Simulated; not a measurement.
A self-consistent single point of TiHg (P4mm, 2 atoms in the cell) with the unnamed code

Computed with PBEsol, default PAW files made with PBE (plane waves; the unnamed code).

Input as run:

Unnamed-code input:
```yaml
# TiHg
crystal:
  lattice:
    - [3.02459700, 0.00000000, 0.00000000]
    - [0.00000000, 3.02459700, 0.00000000]
    - [0.00000000, 0.00000000, 4.11345300]
  atoms:
    - { symbol: Ti, position_ang: [1.51229850, 1.51229850, 2.10672552], spin: 1.0 }
    - { symbol: Hg, position_ang: [0.00000000, 0.00000000, 0.00000000] }
basis:
  ecutwfc: 420.0
kpoints:
  mp_grid:
    grid: [9, 9, 7]
hamiltonian:
  xc: pbesol
  pseudopotentials:
    kind: paw
magnetization:
  spin_polarized: true
scf:
  occupations:
    method: fermi_dirac
    width: 0.1
output:
  forces: true
  eigenvalues: true
  stress: true
```

Output (repeated stretches shortened):

```
WARN dft: RAYON_NUM_THREADS=1 ignored (pool sized by the plan → 1); use --threads N
Pseudopotentials: kind: paw
Pseudopotential: Ti, paw, valence charge 12
Pseudopotential: Hg, paw, valence charge 20
Crystal: 2 atoms, lattice volume = 37.631 Å³
Basis set: ecut = 420 eV, 733 PW (Γ), exchange–correlation on 48×48×60 points (8 copies of the dense FFT grid, shifted against one another)
Bands: 21, of which v1, the nominal top of the filled ones, is band 16 counted from 1 (15 counted from 0)
Symmetry: 8 space group operations
Space group: P4mm (ITA 99), of the structure as read, at distance tolerance 3.4e-5 Å
Magnetic group: BNS 99.163 (UNI 823), of the structure as read, at distance tolerance 3.4e-5 Å
k-points: 60 of 567 (time reversal used)
PAW frozen core: Ti, regenerated for the run's functional, and the local potential with it
PAW frozen core: Hg, regenerated for the run's functional, and the local potential with it
Initial density: superposition of atomic densities (chi_scale 0.1, normalization cell)
Starting moments: Σ|m| = 1 μB on 1 of 2 sites
Initial wavefunctions: pseudopotential atomic-orbital guess
Eigensolver: davidson
Functional: x = pbesol(κ = 0.804, μ = 0.12345679012345678), c = pbesol(β = 0.046)
SCF iter   1: F=—  HF=-16142.922204 eV  |F-HF|=—  |Δ(HF+E_count)|=         —  Δρ=4.64e-2 (↑4.64e-2 ↓4.06e-2)  dr2=2.72e0  dr2_m=2.53e-1  M=0.328 μB ∫|m|=0.335 μB  β_m=0.30  ethr=3.10e-3  ⟨swp⟩=4.2  Hψ=9101  notcnv=0
Mixer restart at iter 1: flushing history
all-band conjugate gradients solve this SCF's bands
preconditioner: auto → Kerker (q_TF=auto, 2.656 Å⁻¹)
spin=Collinear: Kerker preconditioning applied to the charge; magnetization (m = ρ↑ − ρ↓) channel mixes plain (no charge-response kernel on spin).
SCF iter   2: F=—  HF=-16142.546296 eV  |F-HF|=—  |Δ(HF+E_count)|=   3.76e-1  Δρ=3.09e-2 (↑3.09e-2 ↓2.78e-2)  dr2=1.35e0  dr2_m=1.22e-1  M=0.335 μB ∫|m|=0.340 μB  β_m=0.60  ethr=3.10e-3  ⟨swp⟩=2.0  Hψ=3978  notcnv=0
SCF iter   3: F=—  HF=-16142.212132 eV  |F-HF|=—  |Δ(HF+E_count)|=   3.34e-1  Δρ=6.16e-3 (↑5.83e-3 ↓6.16e-3)  dr2=1.04e-1  dr2_m=1.40e-3  M=0.324 μB ∫|m|=0.327 μB  β_m=0.80  ethr=3.10e-3  ⟨swp⟩=2.0  Hψ=4071  notcnv=0
SCF iter   4: F=—  HF=-16142.180952 eV  |F-HF|=—  |Δ(HF+E_count)|=   3.12e-2  Δρ=3.16e-3 (↑1.59e-3 ↓3.16e-3)  dr2=5.54e-3  dr2_m=8.24e-4  M=0.336 μB ∫|m|=0.337 μB  β_m=0.90  ethr=3.25e-4  ⟨swp⟩=2.0  Hψ=3852  notcnv=0
SCF iter   5: F=—  HF=-16142.186823 eV  |F-HF|=—  |Δ(HF+E_count)|=   5.87e-3  Δρ=1.46e-3 (↑1.23e-3 ↓1.46e-3)  dr2=4.95e-4  dr2_m=4.88e-4  M=0.369 μB ∫|m|=0.371 μB  β_m=0.95  ethr=1.73e-5  ⟨swp⟩=2.0  Hψ=4447  notcnv=0
SCF iter   6: F=—  HF=-16142.186915 eV  |F-HF|=—  |Δ(HF+E_count)|=   9.22e-5  Δρ=1.06e-3 (↑8.44e-4 ↓1.06e-3)  dr2=8.12e-5  dr2_m=3.01e-4  M=0.400 μB ∫|m|=0.402 μB  β_m=0.97  ethr=1.55e-6  ⟨swp⟩=2.0  Hψ=3987  notcnv=0
SCF iter   7: F=—  HF=-16142.187201 eV  |F-HF|=—  |Δ(HF+E_count)|=   2.86e-4  Δρ=9.21e-4 (↑9.21e-4 ↓4.41e-4)  dr2=1.92e-4  dr2_m=1.46e-4  M=0.445 μB ∫|m|=0.448 μB  β_m=0.99  ethr=2.54e-7  ⟨swp⟩=2.3  Hψ=4119  notcnv=0
SCF iter   8: F=—  HF=-16142.187276 eV  |F-HF|=—  |Δ(HF+E_count)|=   7.50e-5  Δρ=3.42e-4 (↑2.50e-4 ↓3.42e-4)  dr2=1.56e-4  dr2_m=2.11e-6  M=0.487 μB ∫|m|=0.491 μB  β_m=0.99  ethr=2.54e-7  ⟨swp⟩=2.4  Hψ=4355  notcnv=0
SCF iter   9: F=—  HF=-16142.187315 eV  |F-HF|=—  |Δ(HF+E_count)|=   3.94e-5  Δρ=1.54e-4 (↑5.33e-5 ↓1.54e-4)  dr2=2.13e-5  dr2_m=1.68e-6  M=0.492 μB ∫|m|=0.496 μB  β_m=1.00  ethr=2.54e-7  ⟨swp⟩=2.1  Hψ=3993  notcnv=0
SCF iter  10: F=—  HF=-16142.187314 eV  |F-HF|=—  |Δ(HF+E_count)|=   1.12e-6  Δρ=2.46e-5 (↑2.46e-5 ↓2.43e-5)  dr2=3.93e-7  dr2_m=1.12e-7  M=0.498 μB ∫|m|=0.502 μB  β_m=1.00  ethr=6.64e-8  ⟨swp⟩=2.0  Hψ=3888  notcnv=0
SCF iter  11: F=—  HF=-16142.187314 eV  |F-HF|=—  |Δ(HF+E_count)|=   1.82e-8  Δρ=7.15e-6 (↑7.15e-6 ↓5.72e-6)  dr2=9.19e-8  dr2_m=7.38e-10  M=0.497 μB ∫|m|=0.501 μB  β_m=1.00  ethr=1.23e-9  ⟨swp⟩=2.0  Hψ=4385  notcnv=0
SCF iter  12: F=-16142.187314 eV  HF=-16142.187314 eV  |F-HF|=7.06e-10  |Δ(HF+E_count)|=   5.60e-9  Δρ=1.29e-6 (↑1.23e-6 ↓1.29e-6)  dr2=2.27e-9  dr2_m=4.42e-11  M=0.497 μB ∫|m|=0.501 μB  ethr=2.87e-10  ⟨swp⟩=2.0  Hψ=7252  notcnv=0
SCF 1 converged in 12 iterations: F = -16142.187314 eV  dr2 = 2.27e-9
SCF converged after 12 iterations
Magnetization: 0.4966 μB (16.2483 up, 15.7517 down)
Absolute magnetization: 0.5011 μB (∫|ρ↑−ρ↓|, with the PAW one-centre terms)
Spin contamination: 0.0115 ħ² per cell (⟨S²⟩ above its minimum at these occupations)
Per-site moments (μB) at R_I (Å): [(0.39330802394175923, 1.2097612121156973), (0.008943491225264527, 1.2097612121156973)]
Free energy (F): -16142.187314 eV
Harris-Foulkes:  -16142.187314 eV  (|F-HF|=7.06e-10)
Internal energy: -16142.108808 eV  (E = F + TS)
E sigma→0 (E₀):  -16142.148061 eV
Entropy (-TS):   -0.078506 eV (-39.253 meV/atom)
Fermi energy:    15.905164 eV
--- Per-component energies (eV) ---
  E_band       = -506.208184
  E_kinetic    = 874.627190
  E_local      = -3199.097469  (includes V_loc(G=0)·N_el)
  E_nonlocal   = 83.340528
  E_hartree    = 1365.017965
  E_xc         = -316.603601
  E_vxc        = -384.518474  (∫ρ·V_xc dr)
  E_paw        = -10820.987461  (= ΣΔE_a)
  E_vpaw       = -610.598848  (= ΣTr[D̂ρ^β])
  E_aug_tail   = 0.000995  (compensation charges beyond the density's cutoff)
  E_ewald      = -4128.874990
  E_core_change = 0.468036  (= ΣΔE_core)
  E_smearing   = -0.078506  (= −TS)
  E_closure    = 0.000000  (closes the sum)
  Σ components = -16142.187314   (vs F -16142.187314, Δ=0.00e0)
--- Forces (eV/Å), atoms counted from 1 ---
  atom   1  Ti    -0.00000000     0.00000000    -0.22724075
  atom   2  Hg     0.00000000     0.00000000     0.22723766
  max |Σ_I F_I| component: 3.09e-6 eV/Å
--- Stress (GPa, compression-positive) ---
       -4.914824       0.000000      -0.000000
        0.000000      -4.914824       0.000000
       -0.000000       0.000000      -5.897901
  P = ⅓ Tr σ = -5.2425 GPa (-52.425 kbar)
  The stress holds the Pulay correction. Without it, at fixed plane waves, as pw.x and ABINIT print it: P = -5.2735 GPa
--- Band table (eV; the first three rows and the last of 120) ---
  k-point 0 ↑: bands = ["-99.5043", "-47.8627", "-47.8415", "-47.8415", "-41.1588", "-17.6007", "-17.3423", "-17.3423", "6.6295", "7.4734", "7.9345", "8.9938", "8.9938", "9.4615", "15.1126", "15.3463", "16.8980", "17.6719", "17.6719", "18.2017", "22.7586"]
  k-point 1 ↑: bands = ["-99.5043", "-47.8628", "-47.8414", "-47.8414", "-41.1586", "-17.6036", "-17.3424", "-17.3424", "6.7672", "7.4861", "8.0563", "9.0015", "9.0015", "9.4645", "14.6276", "15.0638", "16.6578", "17.5259", "17.5259", "18.1903", "24.0009"]
  k-point 2 ↑: bands = ["-99.5043", "-47.8631", "-47.8414", "-47.8414", "-41.1581", "-17.6101", "-17.3425", "-17.3425", "7.0625", "7.5151", "8.4882", "9.0192", "9.0192", "9.4710", "12.9914", "14.9551", "16.4778", "17.2310", "17.2310", "18.1646", "25.9486"]
  k-point 59 ↓: bands = ["-99.4951", "-47.8721", "-47.8721", "-47.8491", "-40.7679", "-17.2704", "-17.1828", "-17.1823", "7.6977", "8.1763", "8.1967", "9.2081", "10.0160", "13.7244", "14.1679", "14.5712", "17.6048", "17.6412", "19.0249", "20.4723", "21.1637"]
```

The run converged in 12 iterations.

The starting cell comes from a database of computed structures (which also holds hypothetical and non-ambient phases and stackings), without a prior relaxation at this level. Its lattice was rescaled by up to half a per cent. One atom was moved a little off its site on purpose. Spin-orbit coupling is off. With one magnetic atom in the cell only a parallel order is possible. With a pressure of about -5 GPa the cell is away from its equilibrium volume at this level. The unnamed code's pressure includes its estimate of the finite-basis (Pulay) stress.
